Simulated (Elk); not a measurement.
Input and output of a self-consistent single point for SbPt (P6_3/mmc, 4 atoms in the cell) (Elk).

Method of the run: LDA (PW92), all-electron FP-LAPW, Elk's shipped species files, default APW+lo basis in Elk.

The change in words: lattice scaled by 0.98. Reference geometry:
```
CELL_PARAMETERS angstrom
      4.10768     0.00000     0.00000
     -2.05384     3.55735     0.00000
      0.00000     0.00000     5.44670
ATOMIC_POSITIONS crystal
  Sb 0.66667 0.33333 0.75000
  Sb 0.33333 0.66667 0.25000
  Pt 0.00000 0.00000 0.50000
  Pt 0.00000 0.00000 0.00000
```

Reference input (self-consistent single point, DFT, LDA (PW92), all-electron FP-LAPW, Elk's shipped species files, default APW+lo basis): xctype = 3; rgkmax = 7; stype = 3; swidth = 0.00367493 Ha; ngridk = 8 8 5; rmtscf = 0.86. This run's input differs from it in these lines:

```diff
@@ -19,5 +19,5 @@
 avec
-    7.7623838483   -0.0000003123    0.0000000000
-   -3.8811916537    6.7224217627    0.0000000000
-    0.0000000000    0.0000000000   10.2927618344
+    7.6071357803   -0.0000004265    0.0000000000
+   -3.8035675208    6.5879730490    0.0000000000
+    0.0000000000    0.0000000000   10.0869064087
```

Output, abridged:

```
│ Self-consistent loop started │
│ Loop number : 1 │
 total energy                :     -49821.3175730
│ Loop number : 2 │
 total energy                :     -49822.3410866
RMS change in Kohn-Sham potential (target) :   0.1589890018     (  0.1000000000E-05)
Absolute change in total energy (target)   :    1.023513587     (  0.1000000000E-03)
│ Loop number : 3 │
 total energy                :     -49826.8794188
RMS change in Kohn-Sham potential (target) :   0.1257249465     (  0.1000000000E-05)
Absolute change in total energy (target)   :    4.794210558     (  0.1000000000E-03)
│ Loop number : 4 │
   [... lines left out ...]
Absolute change in total energy (target)   :   0.1997683474E-02 (  0.1000000000E-03)
│ Loop number : 12 │
 total energy                :     -49829.2325239
RMS change in Kohn-Sham potential (target) :   0.4551463828E-06 (  0.1000000000E-05)
Absolute change in total energy (target)   :   0.1954896288E-03 (  0.1000000000E-03)
│ Loop number : 13 │
 total energy                :     -49829.2326255
RMS change in Kohn-Sham potential (target) :   0.9533636142E-07 (  0.1000000000E-05)
Absolute change in total energy (target)   :   0.5267933739E-04 (  0.1000000000E-03)
Convergence targets achieved

│ Loop number : 14 │

Energies :
 Fermi                       :     0.415390362932
 total energy                :     -49829.2326065

Density of states at Fermi energy :    56.34585071
 (states/Hartree/unit cell)

Estimated indirect band gap :   0.6729753473E-03
 from k-point      4 to k-point      3
Estimated direct band gap   :   0.1601801016E-01
 at k-point     12

Charges :
 core                        :    168.0000000
 valence                     :    90.00000000
 interstitial                :    9.170946267
 muffin-tins (core leakage)
  species :    1 (Sb)
   atom    1                 :    48.01964000     (  0.5409895217E-02)
   atom    2                 :    48.01964000     (  0.5409895217E-02)
  species :    2 (Pt)
   atom    1                 :    76.39488687     (  0.1235109372E-02)
   atom    2                 :    76.39488687     (  0.1235109372E-02)
 total in muffin-tins        :    248.8290537
 total calculated charge     :    257.9795371
 total charge                :    258.0000000
 error                       :   0.2046286388E-01

│ Self-consistent loop stopped │
```

The run converged in 14 iterations. The count includes the last loop, which Elk runs after its targets are met. Against the reference run the free energy goes up by 54.0 meV/atom.

The starting cell comes from a database of computed structures (which also holds hypothetical and non-ambient phases and stackings), without a prior relaxation at this level. Its lattice was rescaled by a random factor within 2.5 % of one. For this run, on top of that: lattice scaled by 0.98. Spin-orbit coupling is off. Spin polarisation is off. Values depend on the basis (sphere radii, cutoffs, local orbitals), which need not be converged. The log's line on a gap gives a spacing of levels on this mesh, which the program prints for metals too.
